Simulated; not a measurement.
# PbF2, response to strain

Consider PbF2 in the fluorite structure (space group Fm-3m, No. 225; a = 5.8987 Å).

Strains are applied to the cell and any free atomic positions relax.

Method: PBEsol, no spin-orbit coupling.

Notes on the quantities. energy relative to the base: free energy F.

```tsv
variant	gap character	energy relative to the base	band gap	pressure	volume per atom
base	indirect, W → X	0 meV/atom	4.31 eV	-0.01 GPa	17.10 Å³
isotropic strain −3.00 %	indirect, W → X	+37 meV/atom	4.26 eV	8.68 GPa	15.61 Å³
isotropic strain −2.50 %	indirect, W → X	+25 meV/atom	4.27 eV	(withheld)	15.85 Å³
isotropic strain −1.50 %	indirect, W → X	+8.7 meV/atom	4.29 eV	3.85 GPa	16.35 Å³
isotropic strain −1.00 %	indirect, W → X	+3.8 meV/atom	4.29 eV	2.47 GPa	16.60 Å³
isotropic strain −0.50 %	indirect, W → X	+1.0 meV/atom	4.30 eV	1.18 GPa	16.85 Å³
isotropic strain +1.50 %	indirect, W → X	(withheld)	4.31 eV	-3.07 GPa	17.88 Å³
isotropic strain +2.00 %	indirect, L → X	+14 meV/atom	4.31 eV	-3.94 GPa	18.15 Å³
isotropic strain +2.50 %	indirect, L → X	+21 meV/atom	4.30 eV	(withheld)	18.42 Å³
isotropic strain +3.00 %	indirect, L → X	+30 meV/atom	4.29 eV	(withheld)	18.69 Å³
```

**Question.** Some entries are withheld; estimate them.

**Answer.** 
- isotropic strain −2.50 %, pressure: 6.95 GPa
- isotropic strain +1.50 %, energy relative to the base: +7.8 meV/atom
- isotropic strain +2.50 %, pressure: -4.74 GPa
- isotropic strain +3.00 %, pressure: -5.48 GPa

With Pb present, leaving out spin-orbit coupling can change the band edges. No phonon test of stability was made.
